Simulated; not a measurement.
The starting structures come from a database of crystals and need not be the phases stable at ambient conditions.

 Where the default PAW files enter, the runs use the earlier of the program's two default sets.

By LDA and PBEsol, the system below comes out a metal.

Data:

```yaml
crystal:
  lattice:
    - [4.11576, 0.00000, 0.00000]
    - [0.00000, 4.99760, 0.00000]
    - [0.00000, -2.49880, 4.32805]
  atoms:
    - { symbol: Fe, position: [0.00000, 0.00000, 0.50000] }
    - { symbol: Fe, position: [0.00000, 0.50000, 0.50000] }
    - { symbol: Fe, position: [0.00000, 0.50000, 0.00000] }
    - { symbol: Ge, position: [0.00000, 0.00000, 0.00000] }
    - { symbol: Ge, position: [0.50000, 0.66667, 0.33333] }
    - { symbol: Ge, position: [0.50000, 0.33333, 0.66667] }
```

Space group of this cell: P6/mmm. The cell is taken as given; by PBEsol its mean pressure is -10.3 GPa.

Signs of the converged moments (0: under 0.4 μB), in the order of the atoms: + + + 0 0 0. This is a ferromagnetic state. Real hexagonal FeGe is an antiferromagnet, its ferromagnetic Fe layers alternating in sign along the hexagonal axis (the first vector), which this one-layer cell can't hold.

The current runs along the normal of the first two printed vectors, which span the (100) plane of the usual hexagonal setting (hexagonal axis third, not first as printed here). All runs by the program, plane waves and PAW, without spin-orbit coupling; the base is PBEsol.

| run | mean pressure (GPa) | G/A, both spins (10¹⁵ S/m²) |
|---|---|---|
| base | -10.3 | 0.51 |
| all lengths scaled by 0.98 | -2.0 | 0.50 |
| all lengths scaled by 1.02 | -15.5 | [?] |
| lda in place of pbesol | -14.9 | 0.49 |
| lengths across the current scaled by 0.98, ions clamped | -5.2 | 0.51 |
| lengths across the current scaled by 1.02, ions clamped | -14.0 | 0.49 |
| lengths along the current scaled by 0.97, ions clamped | -6.0 | [?] |
| lengths along the current scaled by 1.03, ions clamped | -13.5 | 0.51 |

Fill in the missing entries.


- all lengths scaled by 1.02, G/A, both spins (10¹⁵ S/m²): 0.56
- lengths along the current scaled by 0.97, ions clamped, G/A, both spins (10¹⁵ S/m²): 0.48
